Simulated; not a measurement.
Start from W in the bcc (W type) structure (space group Im-3m, No. 229; relaxed with 0.1 eV smearing).

```yaml
crystal:
  lattice:
    - [-1.58470, 1.58470, 1.58470]
    - [1.58470, -1.58470, 1.58470]
    - [1.58470, 1.58470, -1.58470]
  atoms:
    - { symbol: W, position: [0.00000, 0.00000, 0.00000] }
```

Cartesian axes are those of the cell as printed.

Method: r2SCAN (plane waves to 500 eV, PAW, without spin-orbit coupling), earlier PAW set.

Before the change:

* **Shortest interatomic distance**: 2.745 Å

The change: the cell is compressed by 5.87 % along y with no lateral relaxation, atoms relaxed at fixed cell.

Estimate the effect on the energy relative to the base.

The energy goes up by 107 meV/atom.

What does the calculation give for the stress after the change?

The stress (xx, yy, zz, yz, xz, xy; compression positive) is (14.2, 39.2, 14.2, 0.0, 0.0, 0.0) GPa.

The compressed cell carries an imposed strain; the starting cell is relaxed. Whether these cells are dynamically stable was not tested. The final runs are not spin-polarised.

The program is a code for electronic structure.
